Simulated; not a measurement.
Surface: rutile SnO2(110), 1x3 cell, 3 trilayers, lowest trilayer fixed; cell 6.8 x 9.7 Å; three cation sites carry F and three O sites H, as after HF; about 9 Å thick over the host's atoms, 18 atoms held. The numbers are results of PBE-D3(BJ) (plane waves to 420 eV, PAW), not measurements. Sampling: 2x2x1 k points. The slab states were run without spin polarisation. No spin-orbit coupling. A thicker slab, a larger cell or a denser mesh can move such energies by a tenth of an eV or more. No zero-point or entropy terms are included. Each state was relaxed from one prepared geometry.

End state of this step: SiH4 swaps its H for the surface F. Atoms near the product:

```
atom    x (Å)  y (Å)   z (Å)
------  -----  -----  ------
O(18)   6.844  3.231  10.405
F(54)   3.991  0.049  11.090
F(55)   5.475  3.272  12.791
F(56)   3.990  6.414  11.090
H(58)   6.290  3.235  11.216
H(59)   5.763  6.460  10.876
Si(a0)  4.006  3.258  13.533
H(a1)   3.272  4.481  13.117
H(a2)   3.538  3.229  10.954
H(a3)   4.319  3.280  14.990
H(a4)   3.313  2.002  13.146
```

Problem. What energy does it take to move SiH3F into the gas, one a cell, with the surface relaxed behind it, and what are its closest contacts before it leaves?

Solution. 0.41 eV. Its closest contacts to the rest of the cell: F(55)...H(58) 1.77 Å, H(a1)...H(a2) 2.51 Å, H(a4)...H(a2) 2.52 Å.
